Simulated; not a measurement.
Start of a relaxation of MoTe2 on WTe2 (WTe2 trigonal-prismatic (1H), a metastable form; MoTe2 trigonal-prismatic (1H); with Te of the lower layer towards Te of the upper; layers strained to one cell):

```yaml
crystal:
  lattice:
    - [3.51016, 0.00000, 0.00000]
    - [-1.75508, 3.03989, 0.00000]
    - [0.00000, 0.00000, 28.34000]
  atoms:
    - { symbol: Te, position: [0.66667, 0.33333, 0.31757] }
    - { symbol: W, position: [0.33333, 0.66667, 0.38144] }
    - { symbol: Te, position: [0.66667, 0.33333, 0.44531] }
    - { symbol: Te, position: [0.33333, 0.66667, 0.55469] }
    - { symbol: Mo, position: [0.00000, 0.00000, 0.61856] }
    - { symbol: Te, position: [0.33333, 0.66667, 0.68243] }
```

Level of theory: PBE+D3(BJ) (plane waves to 420 eV, PAW). Scalar-relativistic, without spin–orbit coupling; the runs are not spin-polarised. Its k-point mesh 9×9×1, Fermi–Dirac width 0.01 eV. A dipole correction is on.

Held fixed: the whole cell; free forces relaxed under 0.012 eV/Å.

Q: What does it relax into, and how much energy is released?

A: The energy falls by 0.009 eV, and the end has space group P3m1, which the start had and the run cannot lower; the largest move of an atom within the cell is 0.092 Å (Te1).

```yaml
crystal:
  lattice:
    - [3.51016, 0.00000, 0.00000]
    - [-1.75508, 3.03989, 0.00000]
    - [0.00000, 0.00000, 28.34000]
  atoms:
    - { symbol: Te, position: [0.66667, 0.33333, 0.31433] }
    - { symbol: W, position: [0.33333, 0.66667, 0.37861] }
    - { symbol: Te, position: [0.66667, 0.33333, 0.44296] }
    - { symbol: Te, position: [0.33333, 0.66667, 0.55746] }
    - { symbol: Mo, position: [0.00000, 0.00000, 0.62130] }
    - { symbol: Te, position: [0.33333, 0.66667, 0.68535] }
```
